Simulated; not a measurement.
(GaP)6/(InP)6 zinc blende (001) superlattice on InP +3.0%

A (001) superlattice of 6 double layers of GaP and 6 of InP (both in the zinc blende type), in-plane lattice that of InP strained by +3 %; the cell holds Ga6P12In6. Offsets are the edge of InP less that of GaP.

Values marked by level come from PBE (plane waves to 420 eV, PAW); HSE06 (plane waves to 420 eV, PAW); HSE06 with spin-orbit coupling (plane waves to 420 eV, PAW). Geometries and values that name no level are of the first. Values not marked SOC have no spin–orbit coupling; PBE gaps are too small against experiment. Its k-point mesh 6×6×1, Fermi–Dirac width 0.01 eV. HSE06 ran on meshes of its own (4×4×1, 5×5×4, 4×4×4, 4×4×3); its edges and gaps are taken over the mesh and over extra points off it, mostly where PBE has its edges.

```
Quantity                                                                                    Value
------------------------------------------------------------------------  -----------------------
period                                                                                    32.06 Å
in-plane lattice vector                                                                   4.341 Å
strain of bulk GaP held on this lattice, in plane and along the normal    +11.50 %, then -10.45 %
strain of bulk InP held on this lattice, in plane and along the normal      +3.03 %, then -3.28 %
PBE gap of the superlattice over the mesh and listed points off it                  under 0.05 eV
HSE06 gap of the superlattice over the mesh and listed points off it                      0.73 eV
HSE06+SOC gap of the superlattice over the mesh and listed points off it                  0.73 eV
valence offset with the HSE06 line-up                                                    -0.25 eV
conduction offset with the HSE06 line-up                                                 -0.04 eV
valence offset (HSE06+SOC)                                                               -0.25 eV
conduction offset (HSE06+SOC)                                                            -0.03 eV
```

```yaml
crystal:
  lattice:
    - [4.34119, 0.00000, 0.00000]
    - [0.00000, 4.34119, 0.00000]
    - [0.00000, 0.00000, 32.06040]
  atoms:
    - { symbol: Ga, position: [0.00000, 0.00000, 0.00169] }
    - { symbol: P, position: [0.50000, 0.00000, 0.04009] }
    - { symbol: Ga, position: [0.50000, 0.50000, 0.07846] }
    - { symbol: P, position: [0.00000, 0.50000, 0.11691] }
    - { symbol: Ga, position: [0.00000, 0.00000, 0.15531] }
    - { symbol: P, position: [0.50000, 0.00000, 0.19372] }
    - { symbol: Ga, position: [0.50000, 0.50000, 0.23213] }
    - { symbol: P, position: [0.00000, 0.50000, 0.27052] }
    - { symbol: Ga, position: [0.00000, 0.00000, 0.30897] }
    - { symbol: P, position: [0.50000, 0.00000, 0.34735] }
    - { symbol: Ga, position: [0.50000, 0.50000, 0.38575] }
    - { symbol: P, position: [0.00000, 0.50000, 0.42387] }
    - { symbol: In, position: [0.00000, 0.00000, 0.46898] }
    - { symbol: P, position: [0.50000, 0.00000, 0.51393] }
    - { symbol: In, position: [0.50000, 0.50000, 0.55888] }
    - { symbol: P, position: [0.00000, 0.50000, 0.60382] }
    - { symbol: In, position: [0.00000, 0.00000, 0.64877] }
    - { symbol: P, position: [0.50000, 0.00000, 0.69372] }
    - { symbol: In, position: [0.50000, 0.50000, 0.73867] }
    - { symbol: P, position: [0.00000, 0.50000, 0.78362] }
    - { symbol: In, position: [0.00000, 0.00000, 0.82856] }
    - { symbol: P, position: [0.50000, 0.00000, 0.87351] }
    - { symbol: In, position: [0.50000, 0.50000, 0.91845] }
    - { symbol: P, position: [0.00000, 0.50000, 0.96357] }
```
